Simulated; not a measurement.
Start of a relaxation of fluorite-type CoSi2 (0 0 1) on monoclinic HfO2 (1 0 0) (film strained to the substrate, started from cuts of the bulks and a machine-learned relaxation; slabs Hf12O24 and Co8Si16, which can lie off the formulas), prepared with a machine-learned potential:

```xyz
60
Lattice="5.3525 0.0000 0.0066 0.0000 5.2120 0.0029 -2.6420 0.4498 27.7838" Properties=species:S:1:pos:R:3 pbc="T T T"
Hf     2.2459     2.9267     1.9636
Hf    -0.3320     2.3549     4.2739
Hf     2.3336     0.2395     4.2652
Hf     4.8842     4.8767     2.0025
O      3.2338     4.3340     1.0696
O      4.0555     0.9119     5.3484
O      1.3856     1.6878     5.3484
O      0.5394     3.4573     1.0506
O      3.5176     1.3867     2.8787
O      3.7709     3.9049     3.5101
O      1.0957     3.8943     3.4697
O      0.8341     1.2122     2.8724
Hf     1.3841     2.8312     7.0590
Hf     4.1352     2.3766     9.3275
Hf     1.4597     0.2103     9.3225
Hf     4.0575     4.9804     7.0601
O      2.3289     4.3253     6.0453
O      3.1687     0.9105    10.4417
O      0.4925     1.6691    10.4359
O     -0.3414     3.4905     6.0435
O      2.6906     1.3496     7.9796
O      2.8432     3.8865     8.5156
O      0.1654     3.9183     8.5161
O      0.0152     1.2457     7.9721
Hf     0.4888     2.8062    12.1133
Hf     3.2134     2.3264    14.4299
Hf     0.5465     5.4097    14.3669
Hf     3.1646     4.9724    12.1160
O      1.4332     4.3073    11.1196
O      2.0135     1.0560    15.5174
O     -0.7150     1.2913    15.5251
O      4.1137     3.4824    11.1216
O      1.8077     1.3324    13.0057
O      1.9456     3.8881    13.5875
O     -0.7316     3.8561    13.5989
O     -0.8712     1.2237    13.0046
Co     3.1840     4.7846    21.4583
Co     0.5160     2.1942    21.4485
Co     0.5182     4.7836    18.7176
Co     3.2418     2.1474    18.6175
Co    -2.2033     4.8483    26.9599
Co     0.4670     2.2204    26.9460
Co     0.4870     4.8000    24.1805
Co    -2.1891     2.1944    24.1723
Si    -0.8188     0.8816    20.1752
Si     1.8647     3.4711    20.1041
Si     1.8691     0.8960    20.1590
Si    -0.8194     3.4778    20.1231
Si     1.8360     0.9486    17.3688
Si    -0.9274     3.7315    17.3730
Si    -0.5984     1.0708    17.3759
Si     2.0227     3.6860    17.4173
Si    -0.8551     0.8995    25.6502
Si     1.8157     3.4985    25.6568
Si     1.8092     0.9024    25.6580
Si    -0.8646     3.5033    25.6489
Si     1.8411     0.8787    22.8718
Si    -0.8311     3.4852    22.8692
Si    -0.8378     0.8917    22.8675
Si     1.8355     3.5017    22.8765
```

Level of theory: PBE (plane waves to 420 eV, PAW). No spin–orbit coupling; the runs are not spin-polarised. Its k-point mesh 5×5×1, Fermi–Dirac width 0.05 eV.

Held fixed: cell quantities a, b, gamma; free forces relaxed under 0.04 eV/Å.

**Question.** What does it relax into, and how much energy is released?

**Answer.** The energy falls by 2.253 eV, and the end has space group P1.

```xyz
60
Lattice="5.3521 -0.0008 0.0586 -0.0010 5.2095 0.1623 -2.3715 1.3003 27.3028" Properties=species:S:1:pos:R:3 pbc="T T T"
Hf     2.2233     3.5509     2.0242
Hf    -0.3200     2.9683     4.1188
Hf     2.3489     0.7833     4.1309
Hf     4.7542     5.7701     1.7995
O      2.9629     5.1377     1.0536
O      4.0543     1.4670     5.2468
O      1.3548     2.1703     5.2646
O      0.3986     4.1260     1.2069
O      3.5348     2.0491     2.7858
O      3.8475     4.5805     3.3598
O      1.2457     4.3712     3.5980
O      0.8578     1.7881     2.7073
Hf     1.4031     3.2956     6.9756
Hf     4.1211     2.7962     9.2832
Hf     1.4504     0.6179     9.1846
Hf     4.0913     5.4675     7.0721
O      2.3665     4.8228     6.0441
O      3.1752     1.2819    10.3373
O      0.4994     2.0619    10.3309
O     -0.3266     4.0049     5.9601
O      2.6858     1.8027     7.8860
O      2.8584     4.3203     8.4911
O      0.1811     4.3580     8.4477
O      0.0083     1.6989     7.8578
Hf     0.4889     3.1259    12.0586
Hf     3.1630     2.6792    14.3906
Hf     0.4897     5.6193    14.4275
Hf     3.1658     5.3160    12.1577
O      1.4323     4.6720    11.1076
O      2.0630     1.3039    15.4587
O     -0.6152     1.6724    15.4458
O      4.1109     3.8399    11.1081
O      1.7858     1.6338    12.9854
O      1.9116     4.1638    13.5613
O     -0.7671     4.1833    13.5317
O     -0.8873     1.5401    12.9510
Co     3.5406     5.1868    21.3190
Co     0.8663     2.6082    21.2080
Co     0.8842     5.3193    18.5284
Co     3.5581     2.6560    18.4751
Co    -1.9096     4.9876    26.6827
Co     0.8168     2.3398    26.6460
Co     0.8252     5.1038    24.0415
Co    -1.8432     2.4995    23.8940
Si    -0.4630     1.3383    19.8436
Si     2.2171     3.9410    19.8988
Si     2.2168     1.3329    19.8719
Si    -0.4603     3.9419    19.8683
Si     2.2554     1.3435    17.2093
Si    -0.3950     4.0879    17.0831
Si    -0.4275     1.4938    17.1880
Si     2.2881     3.9796    17.0992
Si    -0.5737     1.1212    25.2274
Si     2.1374     3.7183    25.3975
Si     2.1790     1.1584    25.2613
Si    -0.5098     3.7331    25.3964
Si     2.1776     1.2392    22.5492
Si    -0.4917     3.8504    22.6076
Si    -0.4821     1.2454    22.5211
Si     2.1851     3.8500    22.6379
```
